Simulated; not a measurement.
Antifluorite Rb2S, treated with r²SCAN+rVV10 (plane waves, PAW).

Numerical settings: plane-wave cutoff 560 eV, 8×8×8 k mesh, Fermi–Dirac smearing 0.01 eV, scalar-relativistic PAW data made under PBE.

The cell is scaled about its equilibrium volume:

```
V (Å³/atom)  P (GPa)  direct gap at Γ (eV)  smallest gap on the k mesh (eV)
-----------  -------  --------------------  -------------------------------
35.856          1.33                 2.900                            2.405
36.619          0.84                 2.826                            2.363
37.382          0.40                 2.755                            2.322
38.145          0.00                 2.687                            2.281
38.908         -0.35                 2.621                            2.242
39.670         -0.67                 2.559                            2.203
40.433         -0.96                 2.499                            2.166
```

The fundamental gap (2.28 eV at the equilibrium volume, with added k points) lies elsewhere than Γ–Γ.

Spin–orbit coupling is not included.
